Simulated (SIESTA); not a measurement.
# A self-consistent single point of the (110) slab of CsBr (cut from a parent of space group no. 221; 8 atoms in the cell) with SIESTA

Computed with GGA PBE, numerical atomic orbitals DZP, PseudoDojo PBE standard norm-conserving potentials (rewritten from UPF to PSML) (SIESTA).

Input as run:

```
# files in the folder: Cs.psml Br.psml (PseudoDojo PBE standard)
SystemName  CsBr
SystemLabel csbr

NumberOfAtoms                8
NumberOfSpecies              2
%block ChemicalSpeciesLabel
  1 55 Cs
  2 35 Br
%endblock ChemicalSpeciesLabel
LatticeConstant              4.268550 Ang
%block LatticeVectors
     1.000000000    0.000000000    0.000000000
     0.000000000    1.414213492    0.000000000
     0.000000000    0.000000000    5.401105996
%endblock LatticeVectors
AtomicCoordinatesFormat      Ang
%block AtomicCoordinatesAndAtomicSpecies
     0.000000000    3.018320500    6.999995170  1
     2.134275000    0.000000000    6.999995170  2
     0.000000000    0.000000000   10.018295390  1
     2.134275000    3.018320500   10.018295390  2
     0.000000000    3.018320500   13.036595610  1
     2.134275000    0.000000000   13.036595610  2
     0.000000000    0.000000000   16.054895830  1
     2.134275000    3.018320500   16.054895830  2
%endblock AtomicCoordinatesAndAtomicSpecies

XC.functional                GGA
XC.authors                   PBE
PAO.BasisSize                DZP
PAO.EnergyShift              0.01 Ry
MeshCutoff                   300 Ry
%block kgrid.MonkhorstPack
    5   0   0  0.0
    0   4   0  0.0
    0   0   1  0.0
%endblock kgrid.MonkhorstPack
OccupationFunction           FD
ElectronicTemperature        0.02 eV

MaxSCFIterations             150
SCF.Mixer.Method             Pulay
SCF.Mixer.Weight             0.1
SCF.Mixer.History            8
SCF.DM.Tolerance             1.0E-05
Diag.ParallelOverK           true
WriteForces                  true
```

Output, abridged:

```
reinit: Reading from file input.fdf

reinit: System Name: CsBr
reinit: System Label: csbr

coor:   Atomic-coordinates input format  =     Cartesian coordinates
coor:                                          (in Angstroms)

siesta: Atomic coordinates (Bohr) and species
siesta:      0.00000   5.70380  13.22807  1        1
siesta:      4.03320   0.00000  13.22807  2        2
siesta:      0.00000   0.00000  18.93183  1        3
siesta:      4.03320   5.70380  18.93183  2        4
siesta:      0.00000   5.70380  24.63560  1        5
siesta:      4.03320   0.00000  24.63560  2        6
siesta:      0.00000   0.00000  30.33936  1        7
siesta:      4.03320   5.70380  30.33936  2        8

siesta: System type = slab

initatomlists: Number of atoms, orbitals, and projectors:      8    88   144

siesta: ******************** Simulation parameters ****************************
redata: Spin configuration                          = none
redata: Time-Reversal Symmetry                      = T
redata: Number of Atomic Species                    =        2
redata: Mesh Cutoff                                 =   300.0000 Ry
redata: Net charge of the system                    =     0.0000 |e|
redata: Min. number of SCF Iter                     =        0
redata: Max. number of SCF Iter                     =      150
redata: SCF convergence failure will abort job
redata: SCF mix quantity                            = Hamiltonian
redata: Mix DM or H after convergence               =   F
redata: Recompute H after scf cycle                 =   F
redata: Mix DM in first SCF step                    =   T
redata: No kicks to SCF
redata: DM Mixing Weight for Kicks                  =     0.5000
redata: Require Harris convergence for SCF          =   F
redata: Harris energy tolerance for SCF             =     0.000100 eV
redata: Require DM convergence for SCF              =   T
   [... lines left out ...]
diag: Parallel distribution                         =     1 x     1
diag: Used triangular part                          = Lower
diag: Absolute tolerance                            =  0.100E-15
diag: Orthogonalization factor                      =  0.100E-05
diag: Memory factor                                 =  1.0000

superc: Internal auxiliary supercell:     5 x     5 x     1  =      25
superc: Number of atoms, orbitals, and projectors:    200   2200   3600

                        Single-point calculation

superc: Internal auxiliary supercell:     5 x     5 x     1  =      25
superc: Number of atoms, orbitals, and projectors:    200   2200   3600

outcell: Unit cell vectors (Ang):
        4.268550    0.000000    0.000000
        0.000000    6.036641    0.000000
        0.000000    0.000000   23.054891

outcell: Cell vector modules (Ang)   :    4.268550    6.036641   23.054891
outcell: Cell angles (23,13,12) (deg):     90.0000     90.0000     90.0000
outcell: Cell volume (Ang**3)        :    594.0716
new_DM -- step:     1
Initializing Density Matrix...

Attempting to read DM from file... Failed...
DM filled with atomic data:

InitMesh: MESH = 48 x 64 x 250 = 768000
InitMesh: Mesh cutoff (required, used) =   300.000   310.650 Ry

stepf: Fermi-Dirac step function
        iscf     Eharris(eV)        E_KS(eV)     FreeEng(eV)     dDmax    Ef(eV) dHmax(eV)
   scf:    1    -4265.733605    -4262.661338    -4262.661338  0.589994 -5.697609  3.342595
   scf:    2    -4263.380681    -4263.028761    -4263.028761  0.023214 -5.827860  2.727890
   scf:    3    -4264.216090    -4263.800616    -4263.800616  0.091828 -3.435249  0.404235
   scf:    4    -4263.812520    -4263.806969    -4263.806969  0.006723 -3.444654  0.353143
   scf:    5    -4263.835514    -4263.822698    -4263.822698  0.017666 -3.645682  0.088556
   scf:    6    -4263.825234    -4263.824267    -4263.824267  0.010994 -3.701035  0.045943
   [... 2 lines left out ...]
   scf:    9    -4263.824387    -4263.824381    -4263.824381  0.001682 -3.678124  0.005334
   scf:   10    -4263.824373    -4263.824379    -4263.824379  0.000384 -3.675343  0.005350
   scf:   11    -4263.824384    -4263.824382    -4263.824382  0.000217 -3.678005  0.000299
   scf:   12    -4263.824382    -4263.824382    -4263.824382  0.000018 -3.678113  0.000123
   scf:   13    -4263.824382    -4263.824382    -4263.824382  0.000006 -3.678180  0.000007
SCF Convergence by DM+H criterion
max |DM_out - DM_in|         :     0.0000062876
max |H_out - H_in|      (eV) :     0.0000066875
SCF cycle converged after 13 iterations

Using DM_out to compute the final energy and forces

siesta: E_KS(eV) =            -4263.8244

siesta: E_KS - E_eggbox =     -4263.8244

siesta: Atomic forces (eV/Ang):
     1   -0.000000    0.000000   -0.106903
     2    0.000000   -0.000000   -0.141771
     3    0.000000   -0.000000    0.024848
     4   -0.000000    0.000000   -0.016658
     5   -0.000000    0.000000   -0.024848
     6   -0.000000   -0.000000    0.016658
     7   -0.000000   -0.000000    0.106903
     8   -0.000000    0.000000    0.141771
   Tot   -0.000000    0.000000   -0.000000
   Max    0.141771
   Res    0.051979    sqrt( Sum f_i^2 / 3N )
   Max    0.141771    constrained

Stress tensor Voigt[x,y,z,yz,xz,xy] (kbar):       -8.38        1.10       -6.03       -0.00       -0.00        0.00
(Free)E + p*V (eV/cell)    -4262.1790
Target enthalpy (eV/cell)    -4263.8244

siesta: Program's energy decomposition (eV):
siesta: Ebs     =      -802.943956
siesta: Eions   =      6593.912962
siesta: Ena     =      1957.991116
siesta: Ekin    =      1054.115434
siesta: Enl     =       595.430127
siesta: Eso     =         0.000000
siesta: Edftu   =         0.000000
siesta: DEna    =        41.965708
siesta: DUscf   =         1.854518
siesta: DUext   =         0.000000
siesta: Ex      =     -1212.361998
siesta: Ec      =      -108.906326
siesta: Exc     =     -1321.268324
siesta: Eharris =     -4263.824382
siesta: Etot    =     -4263.824382
siesta: FreeEng =     -4263.824382

siesta: Atomic forces (eV/Ang):
siesta:      1   -0.000000    0.000000   -0.106903
siesta:      2    0.000000   -0.000000   -0.141771
siesta:      3    0.000000   -0.000000    0.024848
siesta:      4   -0.000000    0.000000   -0.016658
siesta:      5   -0.000000    0.000000   -0.024848
siesta:      6   -0.000000   -0.000000    0.016658
siesta:      7   -0.000000   -0.000000    0.106903
siesta:      8   -0.000000    0.000000    0.141771
siesta: ----------------------------------------
siesta:    Tot   -0.000000    0.000000   -0.000000

siesta: Stress tensor (static) (eV/Ang**3):
siesta:    -0.005233    0.000000   -0.000000
siesta:     0.000000    0.000689   -0.000000
siesta:    -0.000000   -0.000000   -0.003765

siesta: Cell volume =        594.071606 Ang**3

siesta: Pressure (static):
siesta:                Solid            Molecule  Units
siesta:           0.00003017          0.00001656  Ry/Bohr**3
siesta:           0.00276972          0.00152015  eV/Ang**3
siesta:           4.43758295          2.43555229  kBar

siesta: Electric dipole (a.u.)  =    0.000000    0.000000    0.000000
siesta: Electric dipole (Debye) =    0.000000    0.000000    0.000000
```

The run converged in 13 iterations.

The starting cell has typed, rounded lattice constants, without a prior relaxation at this level. The slab is cut from that crystal, and its faces are unrelaxed. Its lattice was rescaled by up to half a per cent. Spin polarisation is off, though cut faces can carry moments; a gap of a slab can lie between surface states. Values carry the incompleteness of an atom-centred basis.

Cost on one core of a shared machine: roughly 80 s.
